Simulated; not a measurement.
Base system: AlN in the rock salt structure (space group Fm-3m, No. 225; a = 4.045 Å; a model cell, its experimental status unchecked).

Levels (PAW): PBEsol (420 eV, no spin-orbit coupling); r2SCAN (500 eV, without spin-orbit coupling); HSE06 (420 eV, no spin-orbit coupling).

One geometry, relaxed with PBEsol, under each level:

Notes on the quantities. hole mass: degenerate bands, along [100].

```json
[
 {"level": "PBEsol", "band gap": "4.55 eV", "lowest conduction level above the VBM at special points": "X 4.55 eV; Γ 5.63 eV; U 5.76 eV; K 5.76 eV", "electron mass": "0.58 mₑ along k, 0.33 mₑ across (at X)", "hole mass": "0.33, 0.91, 0.91 mₑ (at Γ)", "pressure": "0.00 GPa"},
 {"level": "r2SCAN", "band gap": "5.47 eV", "lowest conduction level above the VBM at special points": "X 5.47 eV; Γ 6.45 eV; U 6.70 eV; K 6.70 eV", "electron mass": "0.57 mₑ along k, 0.34 mₑ across (at X)", "hole mass": "0.33, 0.90, 0.90 mₑ (at Γ)", "pressure": "-1.52 GPa"},
 {"level": "HSE06", "band gap": "…", "lowest conduction level above the VBM at special points": "…", "electron mass": "–", "hole mass": "–", "pressure": "–"}
]
```

Q: Give the withheld HSE06 results.

A: 
- HSE06, band gap: 6.02 eV
- HSE06, lowest conduction level above the VBM at special points: X 6.02 eV; Γ 7.18 eV; U 7.27 eV

Single points use the geometry relaxed with PBEsol. Their cutoffs differ, which shifts pressures a little. HSE06 was sampled on its mesh, a few special points and the semilocal edge points, so its gap is an upper bound. Masses are band curvatures over ±0.01 Å⁻¹ around the edge. Along k means along the line from Γ to the band edge. No phonon test of stability was made. The base started in Pnma and relaxed to Fm-3m at this level. This is not the structure that AlN has at room temperature and ambient pressure.
